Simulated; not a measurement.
# (MgTe)3/(CdSe)3 zinc blende (110) superlattice on GaSb (MgTe and CdSe held in this type, which need not be the stable form) (the substrate's cell is 0.3 % off cubic on its mesh, so the two in-plane strains differ)

A (110) superlattice of 3 layers of MgTe and 3 of CdSe (both in the zinc blende type), in-plane lattice that of GaSb; the cell holds Mg3Te3Cd3Se3 (MgTe and CdSe held in this type, which need not be the stable form); the substrate's cell, relaxed on its own mesh, departs from cubic by 0.3 %.

Method: PBE (plane waves to 420 eV, PAW). Spin–orbit coupling is left out; with elements this heavy it can move edges by tenths of an eV. Its k-point mesh 6×4×2, Fermi–Dirac width 0.01 eV.

| Quantity | Value |
|---|---|
| period | 13.73 Å |
| in-plane lattice vector | 4.400 Å |
| strain of bulk MgTe held on this lattice, in plane and along the normal | -4.42 and -4.75 %, then +4.63 % |
| strain of bulk CdSe held on this lattice, in plane and along the normal | +0.42 and +0.08 %, then -0.24 % |
| PBE gap of the superlattice over the mesh and listed points off it | 1.05 eV |

```yaml
crystal:
  lattice:
    - [4.39963, 0.00000, 0.00000]
    - [0.00000, 6.20110, 0.00000]
    - [0.00000, 0.00000, 13.73065]
  atoms:
    - { symbol: Mg, position: [0.00000, 0.97624, 0.99420] }
    - { symbol: Te, position: [0.50000, 0.24700, 0.99998] }
    - { symbol: Mg, position: [0.50000, 0.48277, 0.17325] }
    - { symbol: Te, position: [0.00000, 0.75374, 0.17325] }
    - { symbol: Mg, position: [0.00000, 0.97624, 0.35230] }
    - { symbol: Te, position: [0.50000, 0.24700, 0.34651] }
    - { symbol: Cd, position: [0.50000, 0.51155, 0.51477] }
    - { symbol: Se, position: [0.00000, 0.76020, 0.51377] }
    - { symbol: Cd, position: [0.00000, 0.01335, 0.67325] }
    - { symbol: Se, position: [0.50000, 0.26016, 0.67325] }
    - { symbol: Cd, position: [0.50000, 0.51155, 0.83173] }
    - { symbol: Se, position: [0.00000, 0.76020, 0.83273] }
```
